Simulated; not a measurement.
## Cubic perovskite TlCdF3

These are revPBE (plane waves, PAW) values and carry that method's errors.

Numerical settings: plane-wave cutoff 520 eV, 8×8×8 k mesh, Fermi–Dirac smearing 0.01 eV, scalar-relativistic PAW data made under PBE.

Cell (relaxed at this level):

CdTlF₃ is taken in the cubic space group Pm-3m (No. 221), the cubic perovskite structure, Pearson symbol cP5. Conventional cell: a = b = c = 4.5587 Å, α = β = γ = 90.00°. Tl on 1a is coordinated by no neighbour by this rule. Cd on 1b sees 6 F at 2.279 Å (octahedral). F on 3c has 2 Cd at 2.279 Å (linear). (Neighbours: up to the widest gap in distance over summed covalent radii, below 1.35, at either atom; cation-cation and far metal-metal contacts left out.)

- bulk modulus: 48.1 GPa
- band gap: 4.03 eV
- smallest direct gap on the k points sampled: 4.31 eV
- Γ–Γ gap: 5.56 eV
- pressure derivative B′ of the bulk modulus: 4.9

Note: the cell is over a tenth larger than the published one: the level's own overestimate first of all, though another phase or state, or a fault of the published cell, is possible.

Spin–orbit coupling is not included; with these elements it can move the gap by several tenths of an eV or more.

Computed values are for the static lattice.
